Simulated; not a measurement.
Cost and result by functional for the surface energy of the (310) surface of fcc La in its 1x1 cell, outermost plane spacing 0.84 Å in the ideal cut, in the program (plane waves, PAW). Single points on the PBE structure, on one kind of machine; costs are rough ratios of the slab run's core time (references not counted) to the cheapest single point. r2SCAN's cost holds its higher cutoff (500 against 420 eV). Differences are taken against r2SCAN for comparison alone: no measured value is at hand, so the table doesn't rank accuracy.

Set-up: 13 atoms, 10.0 Å thick at the start (thin: gaps and levels are the slab's own); mesh 7x5x1; 0.1 eV smearing; dipole correction on; all atoms relaxed; symmetry of the start imposed; no spin, no spin-orbit, no U. These notes are the PBE run's.

```tsv
functional	relative cost	surface energy (J/m²)	less r2SCAN (J/m²)
LDA	1	0.98	0.13
PBEsol	1	0.93	0.09
RPBE	1	0.74	-0.11
r2SCAN	2	0.85	0.00
PBE (the relaxed run's value)	–	0.83	-0.02
```

The values span 0.25 J/m², while the single points' costs differ by a factor of roughly 2. Differences are of unrounded values.

The program is a first-principles code.
